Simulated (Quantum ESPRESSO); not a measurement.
Input and output of a self-consistent single point for KNbO3 (Pm-3m, 5 atoms in the cell) (Quantum ESPRESSO).

Computed with PBE, GBRV 1.5 ultrasoft (PBE) pseudopotentials (plane waves; Quantum ESPRESSO).

```
CELL_PARAMETERS angstrom
      4.05940     0.00000     0.00000
      0.00000     4.05940     0.00000
      0.00000     0.00000     4.05940
ATOMIC_POSITIONS crystal
  K  0.00000 0.00000 0.00000
  Nb 0.50000 0.50000 0.50000
  O  0.00000 0.50000 0.50000
  O  0.50000 0.00000 0.50000
  O  0.50000 0.50000 0.00000
```

Reference input (self-consistent single point, DFT, PBE, plane waves, PseudoDojo standard norm-conserving (PBE) pseudopotentials): ecutwfc = 85 Ry; occupations = fixed; potentials = {K: K.upf, Nb: Nb.upf, O: O.upf}; K_POINTS = automatic 8 8 8 0 0 0; nbnd = 22; conv_thr = 1e-10 Ry. This run's input differs from it in these lines:

```diff
@@ -12,3 +12,4 @@
     ntyp = 3
-    ecutwfc = 85
+    ecutwfc = 40
+    ecutrho = 320
     occupations = 'fixed'
@@ -20,5 +21,5 @@
 ATOMIC_SPECIES
-K     39.0983  K.upf
-Nb    92.9064  Nb.upf
-O     15.9990  O.upf
+K     39.0983  k_pbe_v1.4.uspp.F.UPF
+Nb    92.9064  nb_pbe_v1.uspp.F.UPF
+O     15.9990  o_pbe_v1.2.uspp.F.UPF
 ATOMIC_POSITIONS {alat}
```

The program printed (abridged):

```
     Self-consistent Calculation

     iteration #  1     ecut=    40.00 Ry     beta= 0.70

     total energy              =    -270.93332856 Ry
     estimated scf accuracy    <       2.55117892 Ry

     iteration #  2     ecut=    40.00 Ry     beta= 0.70

     total energy              =    -269.66039179 Ry
     estimated scf accuracy    <      14.00778173 Ry

     iteration #  3     ecut=    40.00 Ry     beta= 0.70

     total energy              =    -272.34563416 Ry
     estimated scf accuracy    <       0.26537353 Ry

   [... 9 blocks of this kind left out ...]

     iteration # 13     ecut=    40.00 Ry     beta= 0.70

     total energy              =    -272.30735455 Ry
     estimated scf accuracy    <          4.8E-10 Ry

     iteration # 14     ecut=    40.00 Ry     beta= 0.70
     End of self-consistent calculation

     highest occupied, lowest unoccupied level (ev):     7.9142    9.3940

!    total energy              =    -272.30735455 Ry
     estimated scf accuracy    <          8.6E-11 Ry

     convergence has been achieved in  14 iterations

     Forces acting on atoms (cartesian axes, Ry/au):

     atom    1 type  1   force =     0.00000000    0.00000000    0.00000000
   [... zero for the other atoms too ...]

     Total force =     0.000000     Total SCF correction =     0.000000

          total   stress  (Ry/bohr**3)                   (kbar)     P=      -45.87
  -0.00031180   0.00000000   0.00000000          -45.87        0.00        0.00
   0.00000000  -0.00031180   0.00000000            0.00      -45.87        0.00
   0.00000000   0.00000000  -0.00031180            0.00        0.00      -45.87

   JOB DONE.
```

The run converged in 14 iterations. Against the reference run the pressure goes from -4.33 to -4.59 GPa and the gap on the mesh hardly changes (1.479 to 1.480 eV).

The starting cell comes from a database of computed structures (which also holds hypothetical and non-ambient phases and stackings), without a prior relaxation at this level. Its lattice was rescaled by a random factor within 2.5 % of one. With a pressure of about -5 GPa the cell is away from its equilibrium volume at this level.

Cost on one core of a shared machine: roughly 40 s.
